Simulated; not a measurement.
Migration barriers of interstitials in oxides: PBE bands (plane waves to 420 eV, PAW, climbing-image NEB) beside r2SCAN single points (500 eV) at the PBE geometries. Forward barriers of single hops from the lowest site run, static nuclei, no finite-size correction. The rows are a random draw from the bands that converged and passed our checks of state and shape. Saddle orders were checked for a part of the study's bands only and are not shown. For Mg in TiO2 the single k-point puts the end 0.05 eV below the start in PBE (barrier 0.25 eV forward, 0.31 eV backward), though the denser mesh has them level, so small differences in that row mean little. Charge states are imposed. Spin-orbit coupling is left out.

```json
[
 {"Defect": "interstitial Be in beta Ga2O3, charge +2", "Route": "Be moves farthest", "Hop (Å), direction in the unit cell": "1.94 along (0.01, 0.50, -0.19)", "End over start, densest mesh run (eV)": "0.00", "Cell and PBE mesh": "120 sites, Γ", "r2SCAN k-points": "same mesh", "PBE (eV)": "0.75"},
 {"Defect": "interstitial Hf in monoclinic HfO2, charge +4", "Route": "Hf moves farthest", "Hop (Å), direction in the unit cell": "3.46 along (0.00, 0.42, 0.50)", "End over start, densest mesh run (eV)": "0.00", "Cell and PBE mesh": "96 sites, Γ", "r2SCAN k-points": "same mesh", "PBE (eV)": "4.43"},
 {"Defect": "interstitial N in beta Ga2O3, charge -1", "Route": "N moves farthest", "Hop (Å), direction in the unit cell": "2.60 along (0.18, 0.18, -0.12)", "End over start, densest mesh run (eV)": "0.00", "Cell and PBE mesh": "120 sites, Γ", "r2SCAN k-points": "same mesh", "PBE (eV)": "0.80"},
 {"Defect": "interstitial Zn in wurtzite ZnO, charge +2", "Route": "Zn moves farthest", "Hop (Å), direction in the unit cell": "2.23 along (-0.63, -0.36, -0.25)", "End over start, densest mesh run (eV)": "0.00", "Cell and PBE mesh": "72 sites, one k-point at (0.125, 0.250, 0.250)", "r2SCAN k-points": "same mesh", "PBE (eV)": "0.67"},
 {"Defect": "interstitial F in theta Al2O3, charge -1", "Route": "F moves farthest", "Hop (Å), direction in the unit cell": "2.22 along (-0.11, -0.50, -0.24)", "End over start, densest mesh run (eV)": "0.00", "Cell and PBE mesh": "120 sites, Γ", "r2SCAN k-points": "same mesh", "PBE (eV)": "0.62"},
 {"Defect": "interstitial Mg in rutile TiO2, charge +2", "Route": "Mg moves farthest", "Hop (Å), direction in the unit cell": "1.46 along (0.00, 0.00, -0.49)", "End over start, densest mesh run (eV)": "0.00", "Cell and PBE mesh": "72 sites, one k-point at (0.250, 0.250, 0.250)", "r2SCAN k-points": "same mesh", "PBE (eV)": "0.25"},
 {"Defect": "interstitial Ag in rutile TiO2, charge +1", "Route": "Ag moves farthest; one Ti, pushed off its lattice site at the start, moves 1.7 Å back towards it", "Hop (Å), direction in the unit cell": "1.81 along (-0.07, -0.35, 0.23)", "End over start, densest mesh run (eV)": "0.36", "Cell and PBE mesh": "72 sites, one k-point at (0.250, 0.250, 0.250)", "r2SCAN k-points": "same mesh", "PBE (eV)": "0.82"},
 {"Defect": "interstitial Na in beta Ga2O3, charge +1", "Route": "Na moves farthest", "Hop (Å), direction in the unit cell": "1.77 along (0.05, 0.50, 0.13)", "End over start, densest mesh run (eV)": "0.00", "Cell and PBE mesh": "120 sites, Γ", "r2SCAN k-points": "same mesh", "PBE (eV)": "0.28"}
]
```

Problem. What does r2SCAN give for each row, and how does it differ from PBE over these rows?

Solution. In the order of the rows: 0.74, 4.60, 0.76, 0.73, 0.75, 0.29, 0.94, 0.31 eV. Against PBE it lies higher in 5 of 8 rows and lower in 1 (differences over 0.03 eV). The mean difference is +0.06 eV (median +0.05) and the mean size 0.07 eV; the largest, +0.17 eV, is in row 2.
